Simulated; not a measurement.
Given:

End structure of a slab of composition Si4F (10 atoms a cell, 13.5 Å from the lowest to the highest atom), built from the crystal Si of space group 227, at the in-plane lattice given:

```
CELL_PARAMETERS angstrom
      3.83959     0.00000     0.00000
      1.91979     3.32518     0.00000
      0.00000     0.00000    32.50000
ATOMIC_POSITIONS crystal
  Si 0.33333 0.33333 0.29511
  Si 0.66667 0.66667 0.31871
  Si 0.66667 0.66667 0.39154
  Si 0.00000 0.00000 0.41608
  Si 0.00000 0.00000 0.48881
  Si 0.33333 0.33333 0.51334
  Si 0.33333 0.33333 0.58618
  Si 0.66667 0.66667 0.60978
  F  0.33333 0.33333 0.24525
  F  0.66667 0.66667 0.65964
```

Model: 10-atom slab, 6x6x1 mesh, Fermi-Dirac 0.025 eV, dipole correction, all atoms relaxed; symmetry of the start imposed; no spin, no spin-orbit, no U.

Question: Give the highest filled level below the top vacuum level at the level the program with PBE.

Answer: 6.53 eV

Question: Estimate the gap of the slab on its k-mesh that PBE returns for this input.

Answer: 0.83 eV
